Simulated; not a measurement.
Formation energy of the localised charge states of W on the Zr site (W_Zr) in metastable polar orthorhombic ZrO2 (start: the Zr site; 96-site cell, 2×2×2 shifted sampling) against the Fermi level, Zr-rich (Δμ(Zr) = 0.00 eV, Δμ(W) = -0.22 eV, bounded by ZrW2 (Fd-3m); only phases computed here count, gases as isolated molecules at 0 K). Computed with PBE, PAW (plane waves to 420 eV).

Charges with a result: +2, +1, 0, −1. Others weren't obtained, and one of them could lie lower, also by skipping a charge.

Cell and caveats: 96-site cell; 2×2×2 shifted k-points; charged states image-corrected; no spin–orbit coupling; energies good to tenths of an eV; flagged in the runs: a host whose relaxation on this sampling wasn't shown to rest, a strain field that reaches the edge of the cell.

| E_F − E_VBM (eV) | q = +2 | q = +1 | q = 0 | q = −1 |
|---|---|---|---|---|
| 0.00 | 1.15 | 3.60 | 6.22 | 9.90 |
| 0.42 | 2.00 | 4.02 | 6.22 | 9.47 |
| 0.85 | 2.85 | 4.45 | 6.22 | 9.05 |
| 1.27 | 3.70 | 4.87 | 6.22 | 8.62 |
| 1.70 | 4.55 | 5.30 | 6.22 | 8.20 |
| 2.12 | 5.40 | 5.72 | 6.22 | 7.77 |
| 2.55 | 6.25 | 6.15 | 6.22 | 7.35 |
| 2.98 | 7.10 | 6.57 | 6.22 | 6.92 |
| 3.40 | 7.95 | 7.00 | 6.22 | 6.50 |

Crossings of the lowest lines: (+2/+1) at 2.44 eV; (+1/0) at 2.62 eV.
